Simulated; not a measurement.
```yaml
crystal:
  lattice:
    - [3.48863, 0.00000, 0.00000]
    - [-1.74431, 3.09871, 0.00000]
    - [0.00000, 0.00000, 5.54013]
  atoms:
    - { symbol: Zr, position: [0.00000, 0.00000, 0.00000] }
    - { symbol: S, position: [0.33107, 0.66214, 0.26838] }
    - { symbol: S, position: [0.66893, 0.33786, 0.73162] }
```

No spin polarisation.

Calculations: PBEsol-D3(BJ) (plane waves to 420 eV, PAW, scalar-relativistic without spin-orbit coupling). Γ-centred 11×11×6 mesh, Fermi–Dirac width 0.05 eV.

**Question.** What band gap does the calculation give?

**Answer.** 0.09 eV.

**Question.** Estimate the stress (xx, yy, zz, yz, xz, xy; compression positive).

**Answer.** (3.87, 0.71, 0.32, -0.12, 0.00, 0.00) GPa.

**Question.** Estimate the hole mass.

**Answer.** 2.2 mₑ along x, 1.9 mₑ along y, 0.16 mₑ along z (at Γ).

The cells carry an imposed strain or load. Masses are band curvatures over ±0.01 Å⁻¹ around the edge. No phonon test of stability was made. The cell was made from ZrS2 in the CdI2 type structure (space group P-3m1, No. 164; layered, stacked along the Cartesian z axis) by this change: uniaxial strain ε_xx = −2.50 %. The zero or small gap of ZrS2 can change with the level of theory.

The program is a code for electronic structure.
